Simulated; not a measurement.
Starting structure for a constructed model of the (111) surface of fcc Rh, (√3x√3)R30° layer of S, one a cell, in the other hollow (bottom of the slab: a bare face, its two planes held).

```xyz
19
Lattice="4.0623 2.3454 0.0000 -4.0623 2.3454 0.0000 0.0000 0.0000 29.5000" Properties=species:S:1:pos:R:3 pbc="T T T"
Rh    -2.7082     1.5636     8.1895
Rh     0.0000     1.5636     8.1895
Rh     2.7082     1.5636     8.1895
Rh    -1.3541     0.7818    10.4007
Rh     1.3541     0.7818    10.4007
Rh     0.0000     3.1272    10.4007
Rh     0.0000     0.0000    12.6120
Rh    -1.3541     2.3454    12.6120
Rh     1.3541     2.3454    12.6120
Rh    -2.7082     1.5636    14.8232
Rh     0.0000     1.5636    14.8232
Rh     2.7082     1.5636    14.8232
Rh    -1.3541     0.7818    17.0345
Rh     1.3541     0.7818    17.0345
Rh     0.0000     3.1272    17.0345
Rh     0.0000     0.0000    19.2457
Rh    -1.3541     2.3454    19.2457
Rh     1.3541     2.3454    19.2457
S     -1.3541     0.7818    21.3105
```

The numbers are results of PBE (plane waves to 420 eV, PAW), not measurements.

Set-up: 19 atoms, 13.1 Å thick at the start; mesh 9x9x1; 0.1 eV smearing; dipole correction on; 6 atoms held, the rest relaxed; symmetry of the start imposed; no spin, no spin-orbit, no U. Held atoms (counted from 1): 1, 2, 3, 4, 5, 6.

Problem. Which atoms move most when this structure relaxes, how far, and what energy is gained?

Solution. the energy falls by 0.93 eV. In PBE it lies 0.02 eV a 1x1 cell over the lowest computed structure of the same composition ((√3x√3)R30° layer of S, one a cell, on the site that continues the host's stacking). Moves over a fifth of the largest (Å, atoms counted from 1):

```tsv
atom	Δx	Δy	Δz
S19	0.00	0.00	-0.45
```

Path of the relaxation:

```json
[
 {"step": "1", "E − E_final (eV)": "0.935", "largest force component (eV/Å)": "3.441"},
 {"step": "2", "E − E_final (eV)": "0.258", "largest force component (eV/Å)": "2.167"},
 {"step": "3", "E − E_final (eV)": "0.021", "largest force component (eV/Å)": "0.376"},
 {"step": "4", "E − E_final (eV)": "0.004", "largest force component (eV/Å)": "0.085"},
 {"step": "6", "E − E_final (eV)": "0.000", "largest force component (eV/Å)": "0.006"}
]
```
